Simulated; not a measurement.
# Worked example: self-consistent single point of BaSrO2 (P4/mmm, 4 atoms in the cell) in the unnamed code

Level of theory: PBE0, default PAW files made with PBE (plane waves; the unnamed code).

This input was run:

Unnamed-code input:
```yaml
# BaSrO2
crystal:
  lattice:
    - [3.847623, 0.000000, 0.000000]
    - [0.000000, 3.847623, 0.000000]
    - [0.000000, 0.000000, 5.435942]
  atoms:
    - { symbol: Ba, position: [0.500000, 0.500000, 0.500000] }
    - { symbol: Sr, position: [0.000000, 0.000000, 0.000000] }
    - { symbol: O, position: [0.500000, 0.500000, 0.000000] }
    - { symbol: O, position: [0.000000, 0.000000, 0.500000] }
basis:
  ecutwfc: 30.9 Ry
kpoints:
  mp_grid:
    grid: [5, 5, 3]
hamiltonian:
  xc: pbe0
  pseudopotentials:
    kind: paw
scf:
  occupations:
    method: fixed
output:
  forces: true
  eigenvalues: true
  stress: true
```

Log, with long lists cut:

```
WARN output.stress: scf.convergence.dr2_threshold = 1e-7 eV (the SCF's general default) is looser than the 4e-10 eV advised for a printed stress (1e-10 eV for …
WARN output.stress: scf.exx.energy_threshold = 1e-6 eV is looser than the 4e-8 eV advised for a stress under a hybrid functional (1e-8 eV for each atom of the …
WARN dft: RAYON_NUM_THREADS=1 ignored (pool sized by the plan → 1); use --threads N
Pseudopotentials: kind: paw
Pseudopotential: Ba, paw, valence charge 10
Pseudopotential: Sr, paw, valence charge 10
Pseudopotential: O, paw, valence charge 6
davidson cushion auto → on  (no smearing: the cushion is to keep the highest requested band from converging to the state above it …
Crystal: 4 atoms, lattice volume = 80.475 Å³
Basis set: ecut = 420.4159175005146 eV, 1539 PW (Γ), exchange–correlation on 54×54×80 points (8 copies of the dense FFT grid, shifted against one another)
Bands: 20, of which v1, the nominal top of the filled ones, is band 16 counted from 1 (15 counted from 0)
Symmetry: 16 space group operations
Space group: P4/mmm (ITA 123), of the structure as read, at distance tolerance 4.3e-5 Å
k-points: 12 of 75
PAW frozen core: Ba, regenerated for the run's functional, and the local potential with it
PAW frozen core: Sr, regenerated for the run's functional, and the local potential with it
PAW frozen core: O, regenerated for the run's functional, and the local potential with it
Initial density: superposition of atomic densities (neutral atoms: chi_scale 0, normalization atom), corrected by the library's trained network
Initial wavefunctions: pseudopotential atomic-orbital guess
Eigensolver: davidson
Functional: x = pbe(κ = 0.804, μ = 0.2195149727645171), c = pbe(β = 0.06672455060314922), warm-up for x = 0.75 pbe(κ = 0.804, μ = 0.2195149727645171) + 0.25 exact, c = pbe(β = 0.06672455060314922)
   [... inner SCF lines left out ...]
SCF 1 stopped early in 3 iterations: F = -10633.983842 eV  dr2 = 1.56e-4
Functional: x = 0.75 pbe(κ = 0.804, μ = 0.2195149727645171) + 0.25 exact, c = pbe(β = 0.06672455060314922)
Exchange kernel: α = 0.2500, full range, Wigner–Seitz truncation, v(0) = 11327.7598 eV·Å³, q-mesh 5×5×3, nearest image of the exchange supercell L = 16.31 Å, …
SCF 2 stopped early in 7 iterations: F = -10639.815552 eV  dr2 = 3.36e-6
hybrid outer 1: dexx = +1.870e-2 eV, tail = 2.66e-5 eV
Exchange kernel: α = 0.2500, full range, Wigner–Seitz truncation, v(0) = 11327.7598 eV·Å³, q-mesh 5×5×3, nearest image of the exchange supercell L = 16.31 Å, …
SCF 3 converged in 4 iterations: F = -10639.815535 eV  dr2 = 2.42e-9
hybrid outer 2: dexx = +6.244e-7 eV, tail = 1.69e-8 eV, Δε = 1.83e-3 eV (about 5.20e-5 eV left of the loop's levels)
hybrid SCF converged: 2 outer / 11 inner (+3 warm-up), last move |dexx| = 6.24e-7 eV, tail = 1.69e-8 eV
Stability not checked (fock_operator)
Free energy (F): -10639.815535 eV
Frozen-core exchange: fock
Harris-Foulkes:  -10639.815535 eV  (|F-HF|=1.25e-9)
Internal energy: -10639.815535 eV  (E = F + TS)
E sigma→0 (E₀):  -10639.815535 eV
Fermi energy:    6.592345 eV
--- Per-component energies (eV) ---
  E_band       = -157.677793
  E_kinetic    = 766.345985
  E_local      = -1481.721922  (includes V_loc(G=0)·N_el)
  E_nonlocal   = 351.655930
  E_hartree    = 455.114327
  E_xc         = -379.833798
  E_vxc        = -379.078822  (∫ρ·V_xc dr)
  E_exx        = -94.173239  (= α·E_x^exact, valence–valence)
  E_paw        = -8259.832193  (= ΣΔE_a)
  E_vpaw       = -136.765751  (= ΣTr[D̂ρ^β])
  E_aug_tail   = 0.004765  (compensation charges beyond the density's cutoff)
  E_ewald      = -1996.814802
  E_core_change = -0.560591  (= ΣΔE_core)
  E_smearing   = -0.000000  (= −TS)
  E_closure    = 0.000002  (closes the sum)
  Σ components = -10639.815535   (vs F -10639.815535, Δ=0.00e0)
--- Forces (eV/Å), atoms counted from 1 ---
  atom   1  Ba    -0.00000000     0.00000000     0.00000000
   [... zero for the other atoms too ...]
  max |Σ_I F_I| component: 2.03e-29 eV/Å
--- Stress (GPa, compression-positive) ---
       -3.262645       0.000000       0.000000
        0.000000      -3.262645       0.000000
        0.000000       0.000000      -3.216110
  P = ⅓ Tr σ = -3.2471 GPa (-32.471 kbar)
  The stress holds the Pulay correction. Without it, at fixed plane waves, as pw.x and ABINIT print it: P = -3.4628 GPa
--- Band table (eV; the first three rows and the last of 12) ---
  k-point 0: bands = ["-28.9615", "-20.2064", "-10.2830", "-10.0386", "-9.8321", "-9.6122", "-9.6122", "-4.6641", "-4.0884", "-4.0884", "5.9057", "5.9549", "5.9549", "6.3201", "6.3201", "6.3283", "11.0839", "11.6982", "13.9837", "13.9837"]
  k-point 1: bands = ["-28.9608", "-20.2028", "-10.6108", "-10.4290", "-9.6082", "-9.6082", "-9.1377", "-4.2245", "-4.0943", "-4.0943", "5.1353", "5.3359", "5.8680", "5.8680", "6.2729", "6.2729", "11.5482", "12.7959", "12.9030", "14.6068"]
  k-point 2: bands = ["-28.9532", "-20.1617", "-10.7020", "-10.2222", "-9.8076", "-9.5901", "-9.1975", "-4.6424", "-4.0634", "-4.0082", "5.3602", "5.6719", "5.7292", "5.7955", "5.8642", "6.3012", "12.0229", "12.7154", "13.5618", "14.3054"]
  k-point 11: bands = ["-28.9195", "-19.9851", "-10.7299", "-10.6753", "-9.8825", "-9.5518", "-9.1481", "-4.9720", "-4.7592", "-3.9951", "5.0024", "5.3394", "5.4233", "5.4504", "6.0932", "6.5393", "12.5241", "12.7759", "15.1091", "15.1548"]
```

The run converged, with 14 iterations in all over 3 SCF loops.

The starting cell comes from a database of computed structures (which also holds hypothetical and non-ambient phases and stackings), without a prior relaxation at this level. Its lattice was rescaled by a random factor within 2.5 % of one. With a pressure of about -3 GPa the cell is away from its equilibrium volume at this level. The unnamed code's pressure includes its estimate of the finite-basis (Pulay) stress. The band gap on this k-mesh is not converged: another mesh or the band path of this cell gives a smaller one.

Cost on one core of a shared machine: roughly 60 s.
